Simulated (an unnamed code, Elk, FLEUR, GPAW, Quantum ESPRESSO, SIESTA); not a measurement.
## FeAs₂ (P1, 6 atoms in the cell) computed with different codes at matched settings

Self-consistent single point.

```xyz
6
Lattice="5.2461 0.0000 0.0000 0.0000 5.9602 0.0000 0.0000 0.0000 2.8739" Properties=species:S:1:pos:R:3 pbc="T T T"
Fe     0.0251    -0.0286     0.0082
Fe     2.5391     2.9786     1.4290
As     0.9771     2.1625    -0.0473
As     4.3377     3.8138     0.0118
As     3.5380     0.8720     1.4178
As     1.6981     5.1023     1.4913
```

Shared settings, as the unnamed code writes them: kpoints.mp_grid.grid = 2 2 3; scf.occupations.method = fermi_dirac; scf.occupations.width = 0.01 eV. Potentials and cutoffs stand in the table.

```tsv
code	model	pressure (GPa)	largest force (eV/Å)	gap on the mesh (eV)	cutoff
FLEUR	LDA (Perdew-Zunger), all-electron FLAPW (FLEUR), scalar-relativistic valence	–	1.824	0.357	Kmax 4.1 1/bohr
unnamed code	LDA (PW92), PAW files made with PBE	-5.99	1.812	0.361	420 eV
GPAW	LDA (Perdew-Wang 92), GPAW PAW datasets LDA (gpaw-data 1.0.1)	-5.45	1.855	0.351	850 eV
Elk	LDA (PW92), all-electron FP-LAPW, Elk's shipped species files, LAPW+lo basis	–	–	0.361	rgkmax 7.5
Quantum ESPRESSO	LDA (PZ), PSlibrary ultrasoft (LDA) pseudopotentials	-4.87	1.902	0.392	55 Ry
SIESTA	LDA PW92, numerical atomic orbitals DZP, PseudoDojo LDA standard norm-conserving potentials (rewritten from UPF to PSML)	-0.16	2.070	0.294	grid 350 Ry
```

Size of the force on each atom (eV/Å): Sizes of forces hide their directions.

```
code                Fe1    Fe2    As3    As4    As5    As6
----------------  -----  -----  -----  -----  -----  -----
FLEUR             0.878  1.824  1.155  0.720  0.947  0.630
unnamed           0.872  1.812  1.146  0.698  0.943  0.633
GPAW              0.890  1.855  1.205  0.689  0.933  0.617
Quantum ESPRESSO  0.915  1.902  1.238  0.707  0.957  0.637
SIESTA            1.002  2.070  1.484  0.961  1.004  0.572
```

A dash marks a value that a program does not give, or that is left out as unsure.

Gaps are read on the mesh. Another mesh or the band path gives a smaller gap, so these values are not converged in the mesh. Nor are the forces: on the 3 3 5 mesh the largest is 1.690 eV/Å with the unnamed code and 1.776 eV/Å with Quantum ESPRESSO.

The spread over the programs that give each value: pressure within 5.83 GPa; largest force within 0.258 eV/Å; gap on the mesh within 0.098 eV.

SIESTA uses small atom-centred bases, whose incompleteness enters pressures, forces and empty levels differently from a plane-wave cutoff. FLEUR and Elk treat all electrons, but the usual bases taken here (sphere radii, linearisation, local orbitals, empty states) were not tested for convergence, so the values are no reference for the others. The unnamed code's pressure is given at a fixed set of plane waves, as the other plane-wave codes print theirs; with its correction for the finite basis it is -5.92 GPa. The same LDA comes in different parametrisations, which differ slightly. In the pressure, SIESTA (by 5.30) lies more than 1 GPa from the median of the plane-wave programs. In the force vectors, SIESTA (by 0.368) lies more than 0.08 eV/Å from the median of the plane-wave programs.

On the base mesh (3 3 5) the same programs gave: the unnamed code pressure -6.08 GPa, gap on the mesh 0.351 eV; Quantum ESPRESSO pressure -4.95 GPa, gap on the mesh 0.375 eV; GPAW pressure -5.55 GPa, gap on the mesh 0.337 eV; Elk gap on the mesh 0.340 eV; FLEUR gap on the mesh 0.345 eV; SIESTA pressure -0.15 GPa, gap on the mesh 0.274 eV.

The starting cell comes from a database of computed structures (which also holds hypothetical and non-ambient phases and stackings), without a prior relaxation at this level. Its atoms were displaced at random from the sites of space group no. 58.

Left out of this page: CP2K (on another mesh).

Keys are those of the unnamed code.
